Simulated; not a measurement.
A structure of MoTe2 on HfS2 (HfS2 octahedral (1T); MoTe2 trigonal-prismatic (1H); facing Te atop S, which symmetry holds and which is mostly a maximum against sliding; layers strained to one cell) off equilibrium:

```yaml
crystal:
  lattice:
    - [3.61773, 0.00000, 0.00000]
    - [-1.80887, 3.13305, 0.00000]
    - [0.00000, 0.00000, 27.62000]
  atoms:
    - { symbol: S, position: [0.66667, 0.33333, 0.32585] }
    - { symbol: Hf, position: [0.00000, 0.00000, 0.37835] }
    - { symbol: S, position: [0.33333, 0.66667, 0.43085] }
    - { symbol: Te, position: [0.33333, 0.66667, 0.54308] }
    - { symbol: Mo, position: [0.66667, 0.33333, 0.60862] }
    - { symbol: Te, position: [0.33333, 0.66667, 0.67415] }
```

Calculation: PBE+D3(BJ) (plane waves to 420 eV, PAW). Spin–orbit coupling is left out; the runs are not spin-polarised. Its k-point mesh 9×9×1, Fermi–Dirac width 0.01 eV. A dipole correction is on.

Problem. What forces act on the atoms (eV/Å, in the order given)?

Solution. 
```json
[
 {"atom": "S1", "Fx": "0.000", "Fy": "0.000", "Fz": "-0.048"},
 {"atom": "Hf2", "Fx": "0.000", "Fy": "0.000", "Fz": "-0.098"},
 {"atom": "S3", "Fx": "0.000", "Fy": "0.000", "Fz": "-0.464"},
 {"atom": "Te4", "Fx": "0.000", "Fy": "0.000", "Fz": "1.016"},
 {"atom": "Mo5", "Fx": "0.000", "Fy": "0.000", "Fz": "0.046"},
 {"atom": "Te6", "Fx": "0.000", "Fy": "0.000", "Fz": "-0.452"}
]
```
